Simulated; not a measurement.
## BeO: point defects

Take a 24-atom supercell of BeO in the wurtzite structure (space group P6_3mc, No. 186; a = 2.693 Å, c = 4.373 Å) at its relaxed geometry as the base.

One neutral defect a cell, atoms relaxed at fixed cell.

The values are results of an electronic-structure code, PBEsol, PAW, cutoff 420 eV, no spin-orbit coupling, not measurements.

```json
[
 {"case": "perfect supercell", "gap of the supercell": "7.51 eV", "largest displacement of a host atom from its site in the perfect cell": "–", "total moment of the cell": "–", "pressure": "0.0 GPa"},
 {"case": "Ba on a Be site", "gap of the supercell": "5.42 eV", "largest displacement of a host atom from its site in the perfect cell": "0.68 Å", "total moment of the cell": "0.0 μB", "pressure": "35.8 GPa"},
 {"case": "Be vacancy, symmetric start", "gap of the supercell": "zero", "largest displacement of a host atom from its site in the perfect cell": "0.19 Å", "total moment of the cell": "2.0 μB", "pressure": "2.5 GPa"},
 {"case": "O interstitial (started 1.49 Å from the nearest host atom), symmetric start", "gap of the supercell": "5.49 eV", "largest displacement of a host atom from its site in the perfect cell": "0.69 Å", "total moment of the cell": "0.0 μB", "pressure": "14.9 GPa"}
]
```

Other magnetic orders, which the real material may have, were not ruled out. In so small a cell the defect repeats every few ångströms: this is an ordered compound, not a dilute defect. The mesh was chosen for an insulator and is coarse for the gapless case. Defects with a symmetric start kept the site's symmetry and may sit on a saddle; the others started slightly shaken. Starting moments died away, wholly or in part, for Ba on a Be site and O interstitial (started 1.49 Å from the nearest host atom); another magnetic solution may exist.
